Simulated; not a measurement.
## BP: energy against strain

BP (zinc blende, F-43m, 11.762 Å³/atom at rest) under an equal strain ε in the (001) plane with the normal axis free, as in a coherent film. PBE in a plane-wave DFT program (PAW, default set), 420 eV, 12×12×12 Γ-centred mesh, Fermi-Dirac smearing 0.05 eV; ions are relaxed within the symmetry of each cell.

Here s stands for strain and y for E less E0.

```
strain (%)  E less E0 (meV/atom)
----------  --------------------
-1.50                       6.50
-1.00                       2.87
-0.50                       0.71
0.00                        0.00
0.50                        0.69
1.00                        2.74
1.50                        6.11
3.00                           ?
```

Fit y of the 7 rows that show it with a parabola. Least squares gives y = 0.000 - 0.1036·s + 2.8024·s². Residuals (row less fit): 0.039, -0.036, -0.042, 0.000, 0.041, 0.041, -0.040; standard error 0.049 (degrees of freedom: 4). Twice the quadratic coefficient over the volume, 2 × 2.8024 meV × 10⁴ × 0.1602 / 11.762 Å³, is twice the biaxial elastic modulus of this plane = 763 ± 6 GPa.

Q: Estimate the missing y (s = 3.00); what did the run itself give?

A: y = 0.000 - 0.1036 × 3.0 + 2.8024 × 3.0² = 24.911 meV/atom. The calculation gives 23.71 meV/atom, 1.201 meV/atom below the prediction (5.1 % of the range of y in the table). The row lies outside the fitted rows, so this is an extrapolation. From the scatter of the fitted rows alone, a prediction at this place has a standard error of 0.188 meV/atom, so the miss is 6.4 times that.

One order more, fitted to all 13 runs of the series, follows each within 0.01, so the miss is the next term of a smooth law. Rows are the converged runs of the series near zero and its far end; series whose fitted rows scatter by over a few per cent of the range, as at a crossing or softening among them, aren't shown in this form. Most that stay on the fit to the last digits aren't either.
